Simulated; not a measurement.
The parent structure is a 24-atom supercell of TaS$_{2}$ in the CdI2 type structure (space group P-3m1, No. 164; a = 3.275 Å, c = 5.588 Å; layered, stacked along the Cartesian z axis) at its relaxed geometry with the symmetry held, so without the charge-density-wave distortion that real 1T-TaS$_{2}$ shows.

The values are results of plane-wave PAW DFT at the PBEsol-D3(BJ) level (unnamed code 420 eV), without spin-orbit coupling, not measurements.

For the base:

The mean distance from the defect site to its nearest host atoms is 2.44 Å and the pressure comes out as 0.0 GPa.

Perturbation: one Ta atom is replaced by S, atoms relaxed at fixed cell, starting from a slightly rattled geometry.

Tabulated Pauling electronegativity and covalent radius: Ta 1.50, 1.70 Å; S 2.58, 1.05 Å.

### Question
What happens to the mean distance from the defect site to its nearest host atoms, pressure and largest displacement of a host atom from its site in the perfect cell?

### Answer
The mean distance from the defect site to its nearest host atoms shrinks by 0.130 Å to 2.32 Å; the pressure goes from zero to 1.4 GPa; the largest displacement of a host atom from its site in the perfect cell amounts to 0.22 Å.

In so small a cell the defect repeats every few ångströms: this is an ordered compound, not a dilute defect. All final runs are without spin polarisation. An odd electron count without spin: Ta7S17 and TaS2. The defect cell is not spin-polarised.
